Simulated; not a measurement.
Start of a relaxation of Hf-slab on WS2 (a run towards one local minimum of the spacing) (WS2 trigonal-prismatic (1H); layers strained to one cell):

```
CELL_PARAMETERS angstrom
      3.15936     0.00000     0.00000
     -1.57968     2.73608     0.00000
      0.00000     0.00000    31.54000
ATOMIC_POSITIONS crystal
  S  0.66667 0.33333 0.28535
  W  0.33333 0.66667 0.33513
  S  0.66667 0.33333 0.38491
  Hf 0.66667 0.33333 0.47685
  Hf 0.00000 0.00000 0.55612
  Hf 0.66667 0.33333 0.63538
  Hf 0.00000 0.00000 0.71465
```

All values below come from PBE (plane waves to 420 eV, PAW). Spin–orbit coupling is left out. Its k-point mesh 15×15×1, Fermi–Dirac width 0.05 eV. A dipole correction is on.

Without a dispersion term the force test is met over a range of spacings. Held fixed: the whole cell; x and y of atoms 6, 7 are held; free forces relaxed under 0.012 eV/Å.

Q: What does it relax into, and how much energy is released?

A: The energy falls by 0.122 eV, and the end has space group P3m1, which the start had and the run cannot lower; the largest move of an atom within the cell is 0.121 Å (Hf5).

```
CELL_PARAMETERS angstrom
      3.15936     0.00000     0.00000
     -1.57968     2.73608     0.00000
      0.00000     0.00000    31.54000
ATOMIC_POSITIONS crystal
  S  0.66667 0.33333 0.28705
  W  0.33333 0.66667 0.33709
  S  0.66667 0.33333 0.38849
  Hf 0.66667 0.33333 0.47386
  Hf 0.00000 0.00000 0.55227
  Hf 0.66667 0.33333 0.63685
  Hf 0.00000 0.00000 0.71278
```
